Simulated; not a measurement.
System: rutile NiF2. Method: PBE (plane waves, PAW).

Run with plane-wave cutoff 520 eV, 8×8×12 k mesh (along the axes of the cell as run), Fermi–Dirac smearing 0.01 eV, spin-polarised with parallel moments, scalar-relativistic PAW data made under PBE.

Energies at three volumes about the minimum:

```tsv
V (Å³/atom)	E − E_lowest (meV/atom)
11.329	1.58
11.560	0.00
11.792	1.46
```

Question: Fit a parabola by hand: where is the minimum, and what is the bulk modulus?

Answer: Slopes: (0.00 − 1.58)/(11.560 − 11.329) = -6.840 and (1.46 − 0.00)/(11.792 − 11.560) = 6.293 meV/Å³. Curvature E″ = 2 × (6.293 − (-6.840))/(11.792 − 11.329) = 56.730 meV/Å⁶. From the middle of the first interval, the slope vanishes at V0 = 11.4445 − (-6.840)/56.730 = 11.565 Å³/atom. B = V0 E″ = 11.565 × 56.730 meV/Å³ × 0.1602 GPa per meV/Å³ = 105 GPa. The full Birch–Murnaghan fit to all volumes gives V0 = 11.560 Å³/atom and B0 = 105 GPa.

Shape and atoms are relaxed at each volume.

Note: the magnetic order was assumed, not searched for or taken from measurement; without U or exact exchange, gaps and moments of open d shells tend to come out too small; the bulk modulus comes from volumes at which shape and atoms were relaxed.

The program is an electronic-structure code.
